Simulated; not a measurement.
Surface energy of faces of hcp Mg in PBE and in RPBE, in the program (plane waves, PAW). Symmetric slabs relaxed with PBE from ideal cuts in 1x1 cells (the lowest computed cut and spin start of each face; real faces may reconstruct in larger cells); RPBE values are single points on them, with the bulk at the same level. No spin-orbit coupling, no U.

```
face     PBE (J/m²)  RPBE (J/m²)
-------  ----------  -----------
(0001)         0.53         0.46
(10-10)        0.63         0.58
(10-11)        0.66         0.60
(10-12)        0.72         0.65
(11-20)        0.73         0.68
(11-21)        0.75         0.70
(11-22)        0.72         0.67
(20-21)        0.64         0.58
(21-30)        0.70            ?
```

### Question
Fit a straight line y = a·x + b by least squares to the 8 complete rows (x: PBE (J/m²); y: RPBE (J/m²)).

### Answer
the means are x̄ = 0.6725 and ȳ = 0.6150; Σ(x − x̄)² = 0.037150 and Σ(x − x̄)(y − ȳ) = 0.039500, so a = 1.063 and b = ȳ − a·x̄ = -0.100. The largest residual is 0.016.

### Question
What does the line predict for the withheld row, (21-30), and what did the calculation give?

### Answer
the line gives 0.64; the calculation gave 0.65, a miss of 0.01, of the size of the fitted rows' scatter and rounding.

The program is a quantum-chemistry and plane-wave code.
